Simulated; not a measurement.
**monolayer 1H MoS2: the defect Ti_S**

The numbers are results of PBE, PAW (plane waves to 420 eV), not measurements. The supercell holds 48 host sites (4×4×1 repeats of the unit cell), with a 3×3×1 Γ-centred k-point sampling for the final energies. Site at the start: the S site. A cell of this size leaves errors of a few tenths of an eV.  Spin–orbit coupling is left out, and no Hubbard U is applied to the open shells. Each state is the lowest found from its start.

Formation energies E_f are those of the neutral cell. Chemical conditions: Mo-rich (Δμ(S) = -1.35 eV, Δμ(Ti) = -1.64 eV, bounded by TiS (P-6m2); only phases computed here count, gases as isolated molecules at 0 K); S-rich (Δμ(S) = 0.00 eV, Δμ(Ti) = -3.97 eV, bounded by TiS3 (P2_1/m); only phases computed here count, gases as isolated molecules at 0 K). Reference phases: S: S8 molecule in a box, Ti: hcp Ti.

```csv
charge,moment (μB),point group,largest move off a lattice site (Å),"E_f, Mo-rich (eV)","E_f, S-rich (eV)",above the lowest spin state (eV)
0,0.0,Cs,0.55,2.94,6.61,0.00
0,not spin-polarised,Cs,0.55,2.94,6.61,0.00
```

Point groups are those of the whole cell at tolerances of 0.03 and 0.1 Å ("near" where only the looser one holds); none is given for unsettled states.

Starting moments that weren't kept: charge 0 began with 2 μB and ended with 0.0.

All states together cost roughly 5 core-hours.
